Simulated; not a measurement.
A 120-atom cell of B on the Ga site in beta Ga2O3, charge 0, off equilibrium (a step of a relaxation). Calculation: PBE, PAW (plane waves to 420 eV). 2×2×2 shifted k-points, no spin polarisation. The relaxation began from host sites, with small random moves. Other starts of this defect can end lower.

```
120
Lattice="12.455 0.000 0.002 0.000 9.250 0.000 -2.785 0.000 11.420" Properties=species:S:1:pos:R:3 pbc="T T T"
Ga     0.005     0.012     4.526
B      1.508     1.613     1.601
Ga     3.245     0.018     3.870
Ga     4.741     1.540     1.173
Ga     6.223     1.544     4.525
Ga     7.769     0.009     1.794
Ga     9.527     1.550     3.920
Ga    11.163     0.063     1.202
O     -1.000     1.545     4.249
O      1.786     0.275     0.749
O      1.347     0.074     3.181
O      3.233     1.552     2.366
O      2.926     1.545     5.074
O      5.796     0.026     1.472
O      5.211     0.014     4.219
O      8.114     1.539     0.615
O      7.611     1.540     3.222
O      9.727     0.022     2.464
O      9.181    -0.002     5.083
O     12.333     1.555     1.498
Ga    -1.381     0.029    10.312
Ga     0.138     1.537     7.505
Ga     1.903     0.003     9.613
Ga     3.428     1.544     6.867
Ga     4.846     1.540    10.245
Ga     6.369     0.000     7.503
Ga     8.140     1.546     9.619
Ga     9.653    -0.001     6.880
O     -2.382     1.537     9.923
O      0.480     0.000     6.332
O     -0.027     0.003     8.958
O      2.059     1.538     8.183
O      1.558     1.546    10.783
O      4.423     0.001     7.164
O      3.845     0.000     9.945
O      6.712     1.542     6.327
O      6.213     1.539     8.935
O      8.293    -0.004     8.204
O      7.856     0.022    10.834
O     10.651     1.542     7.178
Ga     0.026     3.069     4.524
Ga     1.539     4.583     1.793
Ga     3.239     3.045     3.867
Ga     4.824     4.616     1.178
Ga     6.220     4.615     4.519
Ga     7.768     3.074     1.784
Ga     9.542     4.618     3.905
Ga    11.166     3.049     1.199
O     -0.963     4.617     4.232
O      1.784     2.846     0.747
O      1.343     2.975     3.133
O      3.445     4.612     2.467
O      2.919     4.605     5.053
O      5.802     3.057     1.464
O      5.214     3.073     4.219
O      8.101     4.623     0.619
O      7.608     4.615     3.217
O      9.722     3.064     2.467
O      9.184     3.093     5.088
O     12.066     4.634     1.478
Ga    -1.357     3.026    10.305
Ga     0.131     4.627     7.509
Ga     1.912     3.083     9.620
Ga     3.407     4.619     6.850
Ga     4.848     4.626    10.242
Ga     6.369     3.086     7.498
Ga     8.158     4.615     9.653
Ga     9.656     3.084     6.888
O     -2.345     4.592    10.018
O      0.478     3.082     6.331
O     -0.021     3.076     8.959
O      2.057     4.619     8.189
O      1.553     4.620    10.796
O      4.421     3.087     7.167
O      3.854     3.086     9.940
O      6.705     4.624     6.322
O      6.225     4.625     8.940
O      8.292     3.085     8.202
O      7.825     3.060    10.834
O     10.650     4.626     7.188
Ga     0.025     6.172     4.543
Ga     1.547     7.818     1.803
Ga     3.283     6.166     3.892
Ga     4.837     7.712     1.164
Ga     6.220     7.721     4.526
Ga     7.772     6.164     1.788
Ga     9.534     7.711     3.912
Ga    11.082     6.193     1.183
O     -0.978     7.710     4.246
O      1.893     6.171     0.645
O      1.377     6.164     3.222
O      3.451     7.718     2.467
O      2.945     7.725     5.061
O      5.823     6.166     1.460
O      5.232     6.168     4.231
O      8.098     7.713     0.623
O      7.607     7.722     3.220
O      9.691     6.168     2.482
O      9.199     6.165     5.080
O     12.076     7.725     1.472
Ga    -1.357     6.156    10.272
Ga     0.135     7.716     7.510
Ga     1.905     6.166     9.619
Ga     3.420     7.711     6.863
Ga     4.843     7.711    10.246
Ga     6.367     6.164     7.505
Ga     8.151     7.713     9.641
Ga     9.655     6.168     6.883
O     -2.346     7.721     9.998
O      0.484     6.168     6.342
O     -0.015     6.164     8.935
O      2.060     7.711     8.187
O      1.552     7.715    10.794
O      4.415     6.161     7.155
O      3.846     6.167     9.943
O      6.706     7.709     6.328
O      6.220     7.715     8.944
O      8.303     6.166     8.211
O      7.811     6.169    10.804
O     10.649     7.709     7.188
```

Task: Which atoms (counted from 1) feel the largest forces, and how much energy is released by the end of this relaxation?

Result: 
```json
[
 {"atom": "B2", "Fx": "-0.27", "Fy": "-0.19", "Fz": "-1.79", "size (eV/Å)": "1.82"},
 {"atom": "O11", "Fx": "-0.02", "Fy": "-0.99", "Fz": "0.83", "size (eV/Å)": "1.29"},
 {"atom": "O51", "Fx": "-0.05", "Fy": "0.89", "Fz": "0.80", "size (eV/Å)": "1.20"},
 {"atom": "O12", "Fx": "0.73", "Fy": "-0.02", "Fz": "0.15", "size (eV/Å)": "0.75"},
 {"atom": "Ga42", "Fx": "-0.15", "Fy": "0.14", "Fz": "0.69", "size (eV/Å)": "0.72"}
]
```
Relaxation lowers the energy by 2.30 eV.
